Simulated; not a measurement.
Take Ir in the fcc (Cu type) structure (space group Fm-3m, No. 225; a = 3.872 Å; relaxed with 0.1 eV smearing) as the base. Axes: x, y, z lie along the cube axes.

(Cell as relaxed with PBE.)

Levels (PAW): PBE (420 eV, spin-orbit coupling left out); PBEsol (420 eV, no SOC).

Each level relaxes its own structure.

```tsv
base	PBE	PBEsol
volume per atom	14.51 Å³	14.06 Å³
lattice parameter a	7.316 bohr	7.240 bohr
band gap	zero	zero
```

Perturbation: the cell is compressed by 2.89 % along x with no lateral relaxation, atoms relaxed at fixed cell.

| quantity | PBE | PBEsol |
|---|---|---|
| energy relative to the base (free energy F) | +23 meV/atom | +25 meV/atom |
| stress (xx, yy, zz, yz, xz, xy; compression positive) | (18.5, 7.5, 7.5, 0.0, 0.0, 0.0) GPa | (20.4, 8.4, 8.4, 0.0, 0.0, 0.0) GPa |
| shortest interatomic distance | 5.099 bohr | 5.046 bohr |

PBE's energy relative to the base lies 1.6 meV/atom below PBEsol's; PBE's shortest interatomic distance lies 0.053 bohr above PBEsol's (1.1 %). Neither level is exact; PBEsol is the comparison here, not a measurement.

The cells carry an imposed strain or load. No phonon test of stability was made. The final runs are not spin-polarised.
